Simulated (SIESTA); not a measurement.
**SIESTA run on SrPd₂ (Fd-3m, 6 atoms in the cell): self-consistent single point**

Method: GGA PBEsol, numerical atomic orbitals DZP, PseudoDojo PBEsol standard norm-conserving potentials (rewritten from UPF to PSML) (SIESTA).

The input file:

```
# files in the folder: Sr.psml Pd.psml (PseudoDojo PBEsol standard)
SystemName  SrPd2
SystemLabel siesta

NumberOfAtoms                6
NumberOfSpecies              2
%block ChemicalSpeciesLabel
  1 38 Sr
  2 46 Pd
%endblock ChemicalSpeciesLabel
LatticeConstant              1.0 Bohr
%block LatticeVectors
     0.000000000    7.437253379    7.437253379
     7.437253379    0.000000000    7.437253379
     7.437253379    7.437253379    0.000000000
%endblock LatticeVectors
AtomicCoordinatesFormat      Fractional
%block AtomicCoordinatesAndAtomicSpecies
     0.750000000    0.750000000    0.750000000  1
     0.500000000    0.500000000    0.500000000  1
     0.125000000    0.625000000    0.125000000  2
     0.125000000    0.125000000    0.125000000  2
     0.625000000    0.125000000    0.125000000  2
     0.125000000    0.125000000    0.625000000  2
%endblock AtomicCoordinatesAndAtomicSpecies

XC.functional                GGA
XC.authors                   PBEsol
PAO.BasisSize                DZP
PAO.EnergyShift              0.01 Ry
MeshCutoff                   400 Ry
%block kgrid.MonkhorstPack
    7   0   0  0.0
    0   7   0  0.0
    0   0   7  0.0
%endblock kgrid.MonkhorstPack
OccupationFunction           MP
OccupationMPOrder            0
ElectronicTemperature        136.0 meV

MaxSCFIterations             150
SCF.Mixer.Method             Broyden
SCF.Mixer.Weight             0.1
SCF.Mixer.History            6
SCF.DM.Tolerance             1.0E-05
Diag.ParallelOverK           true
WriteForces                  true
```

The program printed (abridged):

```
reinit: Reading from file input.fdf

reinit: System Name: SrPd2
reinit: System Label: siesta

coor:   Atomic-coordinates input format  =     Fractional

siesta: Atomic coordinates (Bohr) and species
siesta:     11.15588  11.15588  11.15588  1        1
siesta:      7.43725   7.43725   7.43725  1        2
siesta:      5.57794   1.85931   5.57794  2        3
siesta:      1.85931   1.85931   1.85931  2        4
siesta:      1.85931   5.57794   5.57794  2        5
siesta:      5.57794   5.57794   1.85931  2        6

siesta: System type = bulk

initatomlists: Number of atoms, orbitals, and projectors:      6    94   108

siesta: ******************** Simulation parameters ****************************
redata: Spin configuration                          = none
redata: Time-Reversal Symmetry                      = T
redata: Number of Atomic Species                    =        2
redata: Mesh Cutoff                                 =   400.0000 Ry
redata: Net charge of the system                    =     0.0000 |e|
redata: Min. number of SCF Iter                     =        0
redata: Max. number of SCF Iter                     =      150
redata: SCF convergence failure will abort job
redata: SCF mix quantity                            = Hamiltonian
redata: Mix DM or H after convergence               =   F
redata: Recompute H after scf cycle                 =   F
redata: Mix DM in first SCF step                    =   T
redata: No kicks to SCF
redata: DM Mixing Weight for Kicks                  =     0.5000
redata: Require Harris convergence for SCF          =   F
redata: Harris energy tolerance for SCF             =     0.000100 eV
redata: Require DM convergence for SCF              =   T
redata: DM tolerance for SCF                        =     0.000010
redata: Require EDM convergence for SCF             =   F
redata: EDM tolerance for SCF                       =     0.001000 eV
redata: Require H convergence for SCF               =   T
redata: Hamiltonian tolerance for SCF               =     0.001000 eV
redata: Require (free) Energy convergence for SCF   =   F
redata: (free) Energy tolerance for SCF             =     0.000100 eV
redata: Using DFT-D3 dispersion                     =   F
redata: Using Saved Data (generic)                  =   F
redata: Method of Calculation                       = Diagonalization
redata: Electronic Temperature                      =  1578.2145 K
redata: Number of TDED substeps                     =        3
redata: Dynamics option                             = Single-point calculation
redata: Save all siesta data in one NC              =   F
redata: ***********************************************************************

%block SCF.Mixers
  Broyden
%endblock SCF.Mixers

%block SCF.Mixer.Broyden
  # Mixing method
  method broyden

  # Mixing options
  weight 0.1000
  weight.linear 0.1000
  weight.prime 0.1000
  history 6
%endblock SCF.Mixer.Broyden

DM_history_depth set to one: no extrapolation allowed by default for geometry relaxation
Size of DM history Fstack: 1
Total number of electrons:    92.000000
Total ionic charge:    92.000000

* ProcessorY, Blocksize:    1  64

* Orbital distribution balance (max,min):    94    94

 Kpoints in:          196 . Kpoints trimmed:          172

siesta: k-grid: Number of k-points = 172
siesta: k-points from Monkhorst-Pack grid
siesta: k-cutoff (effective) =    19.480 Ang
siesta: k-point supercell and displacements
siesta: k-grid:     7     0     0      0.000
siesta: k-grid:     0     7     0      0.000
siesta: k-grid:     0     0     7      0.000

diag: Algorithm                                     = D&C
diag: Parallel over k                               =   F
diag: Use parallel 2D distribution                  =   F
diag: Parallel block-size                           = 64
diag: Parallel distribution                         =     1 x     1
diag: Used triangular part                          = Lower
diag: Absolute tolerance                            =  0.100E-15
diag: Orthogonalization factor                      =  0.100E-05
diag: Memory factor                                 =  1.0000

superc: Internal auxiliary supercell:     5 x     5 x     5  =     125
superc: Number of atoms, orbitals, and projectors:    750  11750  13500

                        Single-point calculation

superc: Internal auxiliary supercell:     5 x     5 x     5  =     125
superc: Number of atoms, orbitals, and projectors:    750  11750  13500

outcell: Unit cell vectors (Ang):
        0.000000    3.935625    3.935625
        3.935625    0.000000    3.935625
        3.935625    3.935625    0.000000

outcell: Cell vector modules (Ang)   :    5.565814    5.565814    5.565814
outcell: Cell angles (23,13,12) (deg):     60.0000     60.0000     60.0000
outcell: Cell volume (Ang**3)        :    121.9189
new_DM -- step:     1
Initializing Density Matrix...

Attempting to read DM from file... Failed...
DM filled with atomic data:

InitMesh: MESH = 60 x 60 x 60 = 216000
InitMesh: Mesh cutoff (required, used) =   400.000   481.768 Ry

stepf: Methfessel-Paxton step function
       Using Hermite-Gauss polynomials of order  0

        iscf     Eharris(eV)        E_KS(eV)     FreeEng(eV)     dDmax    Ef(eV) dHmax(eV)
   scf:    1   -16498.487113   -16534.143833   -16534.167395  1.784383 -4.966516  3.908709
   scf:    2   -16534.554040   -16534.353959   -16534.377502  0.086854 -4.913281  3.270446
   scf:    3   -16535.093847   -16534.777564   -16534.801844  0.327695 -4.748514  0.951552
   scf:    4   -16534.880444   -16534.841152   -16534.865928  0.073394 -4.760890  0.089713
   scf:    5   -16534.841675   -16534.841455   -16534.866265  0.010750 -4.756489  0.026987
   scf:    6   -16534.842767   -16534.842173   -16534.866850  0.004009 -4.761366  0.003447
   [... 16 lines left out ...]
   scf:   23   -16534.842184   -16534.842184   -16534.866858  0.000016 -4.761682  0.000119
   scf:   24   -16534.842184   -16534.842184   -16534.866858  0.000014 -4.761686  0.000105
   scf:   25   -16534.842184   -16534.842184   -16534.866858  0.000013 -4.761691  0.000093
   scf:   26   -16534.842184   -16534.842184   -16534.866858  0.000011 -4.761694  0.000082
   scf:   27   -16534.842184   -16534.842184   -16534.866858  0.000010 -4.761698  0.000073

SCF Convergence by DM+H criterion
max |DM_out - DM_in|         :     0.0000099422
max |H_out - H_in|      (eV) :     0.0000726855
SCF cycle converged after 27 iterations

Using DM_out to compute the final energy and forces

siesta: E_KS(eV) =           -16534.8422

siesta: E_KS - E_eggbox =    -16534.8422

siesta: Atomic forces (eV/Ang):
     1    0.000014    0.000014    0.000014
     2   -0.000014   -0.000014   -0.000014
     3   -0.000000    0.000000   -0.000000
     4    0.000000    0.000000    0.000000
     5    0.000000   -0.000000   -0.000000
     6   -0.000000   -0.000000    0.000000
   Tot    0.000000   -0.000000    0.000000
   Max    0.000014
   Res    0.000008    sqrt( Sum f_i^2 / 3N )
   Max    0.000014    constrained

Stress tensor Voigt[x,y,z,yz,xz,xy] (kbar):      -60.73      -60.73      -60.73       -0.06       -0.06       -0.06
(Free)E + p*V (eV/cell)   -16530.2457
Target enthalpy (eV/cell)   -16534.8669

siesta: Program's energy decomposition (eV):
siesta: Ebs     =     -2786.141346
siesta: Eions   =     23135.770547
siesta: Ena     =      3383.657753
siesta: Ekin    =      5437.466845
siesta: Enl     =       395.283289
siesta: Eso     =         0.000000
siesta: Edftu   =         0.000000
siesta: DEna    =        65.308892
siesta: DUscf   =         1.368031
siesta: DUext   =         0.000000
siesta: Ex      =     -2505.208825
siesta: Ec      =      -176.947622
siesta: Exc     =     -2682.156447
siesta: Eharris =    -16534.842184
siesta: Etot    =    -16534.842184
siesta: FreeEng =    -16534.866858

siesta: Stress tensor (static) (eV/Ang**3):
siesta:    -0.037903   -0.000037   -0.000037
siesta:    -0.000037   -0.037903   -0.000037
siesta:    -0.000037   -0.000037   -0.037903

siesta: Cell volume =        121.918926 Ang**3

siesta: Pressure (static):
siesta:                Solid            Molecule  Units
siesta:           0.00041282          0.00041281  Ry/Bohr**3
siesta:           0.03790314          0.03790292  eV/Ang**3
siesta:          60.72752760         60.72716804  kBar
```

The run converged in 27 iterations.

The starting cell comes from a database of computed structures (which also holds hypothetical and non-ambient phases and stackings), without a prior relaxation at this level. Spin polarisation is off. Values carry the incompleteness of an atom-centred basis. With a pressure of about 6 GPa the cell is away from its equilibrium volume at this level.

Cost on one core of a shared machine: roughly 60 s.
